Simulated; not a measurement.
A working input for MgZn₃S₄ (P1, 8 atoms in the cell) (DFT, r2SCAN, plane waves, default PAW files made with PBE):

Input:
```yaml
# MgZn3S4
crystal:
  lattice:
    - [6.015605, -1.817010, 0.000000]
    - [6.015605, 1.817010, 0.000000]
    - [-1.090408, 0.000000, 6.191404]
  atoms:
    - { symbol: Mg, position: [0.020901, -0.023887, -0.000018] }
    - { symbol: Zn, position: [0.739031, 0.762255, 0.252232] }
    - { symbol: Zn, position: [0.271066, 0.243391, 0.752751] }
    - { symbol: Zn, position: [0.516219, 0.490236, 0.507885] }
    - { symbol: S, position: [0.126437, 0.131016, 0.383322] }
    - { symbol: S, position: [0.868061, 0.876081, 0.611321] }
    - { symbol: S, position: [0.610006, 0.632061, 0.868674] }
    - { symbol: S, position: [0.348279, 0.388847, 0.123833] }
basis:
  ecutwfc: 500.0
kpoints:
  mp_grid:
    grid: [4, 4, 3]
hamiltonian:
  xc: r2scan
  pseudopotentials:
    kind: paw
scf:
  occupations:
    method: fermi_dirac
    width: 0.02
output:
  forces: true
  eigenvalues: true
  stress: true
```

The run converged in 8 iterations: free energy E − TS (on the zero of these files) -15533.8521 eV; top of the valence band (on the code's own zero) 7.49 eV; gap on the k-point mesh 0.94 eV; pressure -1.20 GPa; largest force (vector length) 0.485 eV/Å. Each of these slips is then made, one at a time:

(1)
```diff
+  convergence:
+    dr2_threshold: 1.0e-02 eV
```

(2)
```diff
-    - [6.015605, -1.817010, 0.000000]
-    - [6.015605, 1.817010, 0.000000]
-    - [-1.090408, 0.000000, 6.191404]
+    - [3.183321, -0.961520, 0.000000]
+    - [3.183321, 0.961520, 0.000000]
+    - [-0.577019, 0.000000, 3.276350]
```

Problem. How does each altered input end?

Solution. 
(1) A convergence threshold that is too loose. The run converged in 6 iterations, and against the sound input the free energy stays essentially unchanged (within 1 meV/atom), the pressure stays at -1.20 GPa, the largest force stays at 0.485 eV/Å and the gap on the mesh stays at 0.941 eV. The full log also holds (shortened here): “iter 4 did not close the SCF: its close was put off for the readings that it lacked (scf_convergence_deferred on its scf_iter line)” and “iter 5 did not close the SCF: its close was put off for the readings that it lacked (scf_convergence_deferred on its scf_iter line)”.

(2) Cell lengths in the wrong unit (bohr against Å). The run ended without a result after 14 iterations.
```
refused after 14 iterations: one_centre_occupation = 6.46e0 (threshold 2.00e0); read on the Mg atom at site 0 (counted from 0), in its partial waves of l = 2. The loop had accepted its state. The figure is how many electrons the atom's PAW partial-wave expansion lays in one spin orbital inside its sphere. Of a state that the partial waves describe, [...]
```

The starting cell comes from a database of computed structures (which also holds hypothetical and non-ambient phases and stackings), without a prior relaxation at this level. Its atoms were displaced at random from the sites of space group no. 12. The program's pressure includes its estimate of the finite-basis (Pulay) stress.

Left out of this page: 3 runs of the series outside the window shown, repeating another row's setting, or not comparable.
